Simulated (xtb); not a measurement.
xtb 6.7.1, GFN1-xTB: Nb(NtBu)(Me)3 (CC(C)(C)[N]=[Nb]([CH3])([CH3])[CH3]), 27 atoms. The geometry is a generated start, not checked to be a minimum at this level.

```
Item                                                                                                           Result
------------------------  -------------------------------------------------------------------------------------------
method                                                                                                       GFN1-xTB
--acc                                                                                                     1 (default)
--etemp (K)                                                                                             300 (default)
detailed input (--input)  none: ANC optimiser, Lindh (1995) Hessian, microcycle=20, maxdispl=1.0, hlow=0.01 (default)
basis functions                                                                                                    78
valence electrons                                                                                                  56
```

```xyz
27

Nb    -0.3454     0.2355     1.4925
N      0.0655    -0.0606    -0.1915
C      0.3792    -0.2775    -1.5493
C     -0.8813     0.0001    -2.3874
C      1.5120     0.6831    -1.9497
C      0.8297    -1.7382    -1.7274
H     -0.6842    -0.1563    -3.4444
H     -1.6790    -0.6651    -2.0635
H     -1.1984     1.0280    -2.2239
H      1.7795     0.5493    -2.9949
H      1.1867     1.7082    -1.7852
H      2.3817     0.4912    -1.3246
H      1.0831    -1.9373    -2.7652
H      1.6976    -1.9253    -1.0989
H      0.0261    -2.4018    -1.4157
C      1.6465     0.4584     2.5233
H      1.5499     0.0602     3.5466
H      1.9005     1.5257     2.6141
H      2.5108    -0.0367     2.0669
C     -1.5337     2.1484     1.4511
H     -2.0822     2.2066     2.4062
H     -2.2734     2.2335     0.6459
H     -0.8866     3.0341     1.3910
C     -1.5701    -1.5632     2.0882
H     -1.4607    -2.4760     1.4930
H     -2.6388    -1.2992     2.0748
H     -1.3152    -1.8249     3.1279
```

Charge 0 and multiplicity 1 are set for this test and not shown to be the ground state.

The structure is relaxed from this start with --opt LEVEL for the levels crude, sloppy, loose, lax, normal, tight, vtight, extreme, once each. Up to the end of the extreme run atoms move by at most 0.67 Å along an axis.

**Question.** What is the loosest level that ends within 1 meV of the extreme run, and how many cycles does it take?

**Answer.** normal: 32 cycles against 62, ending 0.44 meV above.

| level | cycles | energy above the extreme run (meV) | gradient norm (eV/Å) |
|---|---|---|---|
| crude | 4 | 18 | 0.12 |
| sloppy | 5 | 17 | 0.085 |
| loose | 5 | 17 | 0.085 |
| lax | 17 | 6.8 | 0.12 |
| normal | 32 | 0.44 | 0.032 |
| tight | 36 | 0.28 | 0.020 |
| vtight | 48 | 0.038 | 0.0087 |
| extreme | 62 | — | 0.0017 |
